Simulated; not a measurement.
# GaAs: response to strain

Base system: GaAs in the zinc blende structure (space group F-43m, No. 216; a = 5.667 Å). Axes: x, y, z lie along the cube axes.

Strains are applied to the cell and any free atomic positions relax.

Calculations: plane-wave PAW DFT at the r2SCAN level (unnamed code 500 eV), no spin-orbit coupling.

Candidates:
(a) uniaxial strain ε_zz = +1.00 %
(b) uniaxial strain ε_zz = +1.50 %
(c) uniaxial strain ε_zz = +0.50 %
(d) uniaxial strain ε_zz = +2.00 %

Notes on the quantities. energy relative to the base: free energy F.

Q: Order them by energy relative to the base, lowest first.

A: (c) uniaxial strain ε_zz = +0.50 % (+0.2 meV/atom), (a) uniaxial strain ε_zz = +1.00 % (+0.8 meV/atom), (b) uniaxial strain ε_zz = +1.50 % (+1.8 meV/atom), (d) uniaxial strain ε_zz = +2.00 % (+3.3 meV/atom)

Whether these cells are dynamically stable was not tested.
